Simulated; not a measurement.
The reference is Al$_{2}$Cu (space group I4/mcm, No. 140; a = 6.006 Å, c = 4.790 Å).

The other end (x = 1) is Al2Pt (space group I4/mcm, No. 140; a hypothetical phase, not in the database extracts checked): 16.05 Å³/atom, gap zero; this end may not be an ambient phase.

The values are results of plane-wave PAW DFT at the r2SCAN level (unnamed code 500 eV), scalar-relativistic without spin-orbit coupling, not measurements.

Base values:

The volume per atom comes out as 14.40 Å³.

One thing is altered: Pt replaces 75.0 % of the Cu, ordered in a cell of 12 atoms (starting symmetry C222) and fully relaxed.

Tabulated Pauling electronegativity and covalent radius: Cu 1.90, 1.32 Å; Pt 2.28, 1.36 Å.

Starting cell:

```yaml
crystal:
  lattice:
    - [0.00000, 0.00000, -4.92306]
    - [-3.08652, 3.08652, 2.46153]
    - [6.17305, 6.17305, 0.00000]
  atoms:
    - { symbol: Al, position: [0.25000, 0.50000, 0.40905] }
    - { symbol: Al, position: [0.75000, 0.50000, 0.90905] }
    - { symbol: Al, position: [0.59095, 0.18190, 0.25000] }
    - { symbol: Al, position: [0.09095, 0.18190, 0.75000] }
    - { symbol: Al, position: [0.90905, 0.81810, 0.25000] }
    - { symbol: Al, position: [0.40905, 0.81810, 0.75000] }
    - { symbol: Al, position: [0.25000, 0.50000, 0.09095] }
    - { symbol: Al, position: [0.75000, 0.50000, 0.59095] }
    - { symbol: Pt, position: [0.75000, 0.00000, 0.00000] }
    - { symbol: Pt, position: [0.25000, 0.00000, 0.50000] }
    - { symbol: Cu, position: [0.25000, 0.00000, 0.00000] }
    - { symbol: Pt, position: [0.75000, 0.00000, 0.50000] }
```

Q: What happens to the volume per atom?

A: The volume per atom rises by 1.31 Å³ (14.40 Å³ → 15.71 Å³).

These are small ordered cells, not random alloys; other orderings at the same x differ. No phonon test of stability was made. All final runs are without spin polarisation.
